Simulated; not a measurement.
The parent structure is KTaO$_{3}$ in the cubic perovskite structure (space group Pm-3m, No. 221; a = 3.952 Å). Axes: x, y, z lie along the cube axes.

Calculations: LDA (plane waves to 420 eV, PAW, no SOC).

Base values:

- Volume per atom = 12.34 Å³

One thing is altered: biaxial strain −2.40 %, plane normal [001], relaxed out of plane (Cartesian); in-plane vectors clamped, the third vector free. Symmetry (P4/mmm) keeps the atoms at their centrosymmetric sites, so a polar shift along z, which compressive strain favours, could not set in.

Problem. Estimate the effect on the volume per atom.

Solution. The volume per atom decreases by 0.485 Å³, from 12.34 Å³ to 11.86 Å³.

Stability against distortions was not tested.

The program is a quantum-chemistry and plane-wave code.
